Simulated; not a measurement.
BeO, point defects

Base system: an 8-atom supercell of BeO in the wurtzite structure (space group P6_3mc, No. 186) at its relaxed geometry.

```yaml
crystal:
  lattice:
    - [4.06772, -2.34850, 0.00000]
    - [1.35591, 2.34850, 0.00000]
    - [0.00000, 0.00000, 4.40456]
  atoms:
    - { symbol: Be, position: [0.16667, 0.50000, 0.00149] }
    - { symbol: Be, position: [0.66667, 0.00000, 0.00149] }
    - { symbol: Be, position: [0.83333, 0.50000, 0.50149] }
    - { symbol: Be, position: [0.33333, 0.00000, 0.50149] }
    - { symbol: O, position: [0.16667, 0.50000, 0.62371] }
    - { symbol: O, position: [0.66667, 0.00000, 0.62371] }
    - { symbol: O, position: [0.83333, 0.50000, 0.12371] }
    - { symbol: O, position: [0.33333, 0.00000, 0.12371] }
```

One neutral defect a cell, atoms relaxed at fixed cell.

Calculations: PBE, PAW, 420 eV (no SOC).

```tsv
case	largest displacement of a host atom from its site in the perfect cell	pressure
perfect supercell	–	0.0 GPa
S on a O site	?	52.2 GPa
O vacancy, symmetric start	0.04 Å	-6.5 GPa
O interstitial (started 1.73 Å from the nearest host atom)	1.12 Å	?
O interstitial (started 1.66 Å from the nearest host atom), symmetric start	0.57 Å	44.0 GPa
Be vacancy	0.27 Å	6.4 GPa
```

Q: Some entries are withheld; estimate them.

A: 
- S on a O site, largest displacement of a host atom from its site in the perfect cell: 0.34 Å
- O interstitial (started 1.73 Å from the nearest host atom), pressure: 42.2 GPa

The magnetic state is the one reached from the starting moments; the real material's order can differ, and small cells can't hold many antiferromagnetic ones. The cell is small, so the values are those of an ordered compound at a high defect concentration; dilute-limit values will differ. The mesh was chosen for an insulator and is coarse for the gapless case. Defects with a symmetric start kept the site's symmetry and may sit on a saddle; the others started slightly shaken. Seeded moments were not kept for S on a O site, O vacancy, O interstitial (started 1.73 Å from the nearest host atom) and O interstitial (started 1.66 Å from the nearest host atom).
